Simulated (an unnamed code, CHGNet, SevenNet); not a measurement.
**Equilibrium lattice constant a of fluorite LaH2 at several levels of theory**

No measured value is used here.

```
level (code)              value (Å)
------------------------  ---------
CHGNet 0.3.0 (CHGNet)         5.645
CHGNet-r²SCAN (CHGNet)        5.672
SevenNet-l3i5 (SevenNet)      5.655
LDA (unnamed code)                  5.558
PBE (unnamed code)                  5.661
PBEsol (unnamed code)               5.596
PBE-D3(BJ) (unnamed code)           5.601
PBE-D4 (unnamed code)               5.575
rVV10 (unnamed code)                5.684
r²SCAN (unnamed code)               5.667
r²SCAN-D4 (unnamed code)            5.637
r²SCAN+rVV10 (unnamed code)         5.647
```

CHGNet 0.3.0, CHGNet-r²SCAN, SevenNet-l3i5, LDA, PBE, PBEsol, PBE-D3(BJ), PBE-D4, rVV10, r²SCAN, r²SCAN-D4, r²SCAN+rVV10: the relaxation could not lower the start's symmetry, so the cell can be a saddle point above a distorted one. The unnamed code's density-functional and Hartree–Fock values are scalar-relativistic unless marked +SOC, with PAW data made under PBE.

Machine-learned potentials (CHGNet 0.3.0, CHGNet-r²SCAN, SevenNet-l3i5) are trained on DFT data, which may include these solids.

The unnamed code is a quantum-chemistry and plane-wave program.
